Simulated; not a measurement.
Base system: Ir in the fcc (Cu type) structure (space group Fm-3m, No. 225; relaxed with 0.1 eV smearing).

```xyz
1
Lattice="0.0000 1.9358 1.9358 1.9358 0.0000 1.9358 1.9358 1.9358 0.0000" Properties=species:S:1:pos:R:3 pbc="T T T"
Ir     0.0000     0.0000     0.0000
```

Cartesian axes are those of the cell as printed.

Computed with PBE, PAW, 420 eV (scalar-relativistic without spin-orbit coupling).

Before the change:

- Pressure: 0.0 GPa

Modification: biaxial strain +2.50 %, plane normal [001], relaxed out of plane (Cartesian); in-plane vectors clamped, the third vector and the atoms free.

**Question.** Estimate the effect on the energy relative to the base.

**Answer.** The energy rises by 33 meV/atom.

**Question.** How does this affect the out-of-plane strain?

**Answer.** The out-of-plane strain comes out as -1.93 %.

**Question.** Estimate the effect on the pressure.

**Answer.** The pressure (mean of the normal stresses, compression positive) goes from zero to -9.2 GPa.

Stability against distortions was not tested. The final runs are not spin-polarised.
